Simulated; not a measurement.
Adsorption energy and surface dipole of H on the 1x1 (0001) surface of Ti3Al (cut with top plane Al + 3 Ti), one in a 1x1 cell, started at the site 'hollow Al-Ti-Ti over Ti at depth 2.3 Å', worked from the runs' numbers; total energies count from the potentials' own zero.

Host crystal: Ti3Al, a metal or without a clear band gap (PBE).

The numbers are results of RPBE, at the PBE geometry (plane waves to 420 eV, PAW), not measurements.

Model: 17-atom slab, 7.1 Å thick at the start under the adsorbate (thin: gaps and levels are the slab's own), 6x6x1 mesh, Fermi-Dirac 0.1 eV, dipole correction, single point; on the structure that PBE left under its start's symmetry; no spin, no spin-orbit, no U, no dispersion correction. At the end it is bonded to 3 Ti. In PBE it is, or lies within 0.03 eV of, the lowest of the starts that converged; the order may differ at this level.

```csv
quantity,value
slab with the adsorbate,-32225.121 eV
"clean slab, same cell and mesh",-32208.002 eV
"reference, ½ H2(g)",-16.036 eV
area of the cell,28.69 Å²
change of the step from the bottom to the top vacuum level,0.027 eV
```

Question: What is the adsorption energy against this reference?

Answer: E(slab + adsorbate) − E(slab) − E(reference) = -1.08 eV, so in this state the adsorbate is more stable than in the reference, at a coverage of 3.49 a nm².
